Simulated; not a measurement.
Base system: YMn2 in the cubic Laves (MgCu2 type) structure (space group Fd-3m, No. 227; a = 7.122 Å; ferromagnetic). Axes: x, y, z lie along the cube axes.

Level of theory: DFT with PBEsol, PAW potentials and a 420 eV plane-wave cutoff, no SOC.

Before the change:

- Pressure: 0.0 GPa
- Largest site moment: 0.38 μB

Now apply this change: the cell is compressed by 4.73 % along y with no lateral relaxation, atoms relaxed at fixed cell.

Q: What happens to the pressure, largest site moment and energy relative to the base?

A: The pressure (mean of the normal stresses, compression positive) goes from zero to 8.0 GPa; the largest site moment drops by 0.064 μB to 0.31 μB; the energy increases by 19 meV/atom.

These values hold for a low-moment ferromagnetic state. Real YMn2 orders antiferromagnetically at low temperature, with much larger Mn moments and a larger cell; that order was not computed here. Without a gap, meshes like the base's 11×11×11 leave anisotropic stresses uncertain by several tenths of a GPa, and small strain energies with them. The cells carry an imposed strain or load. Whether these cells are dynamically stable was not tested. Seeded moments were not kept for the base.
